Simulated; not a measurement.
```
CELL_PARAMETERS angstrom
      4.03470     0.00000     0.00000
      2.01735     3.49415     0.00000
      2.01735    -1.16472     3.25524
ATOMIC_POSITIONS crystal
  Ga 0.00109 0.99946 0.99837
  As 0.49891 0.25054 0.75163
```

No spin polarisation.

All numbers come from PBEsol (plane waves to 420 eV, PAW, no spin-orbit coupling). Settings: 10×10×10 k-points, 0.05 eV Fermi–Dirac smearing.

What pressure (mean of the normal stresses, compression positive) does the calculation give?

-0.85 GPa.

What is the computed space group?

R3m (No. 160).

The cells carry an imposed strain or load. No phonon test of stability was made. The cell was made from GaAs in the zinc blende structure (space group F-43m, No. 216) by this change: biaxial strain +0.83 %, plane normal [111], relaxed out of plane.

The program is a first-principles code.
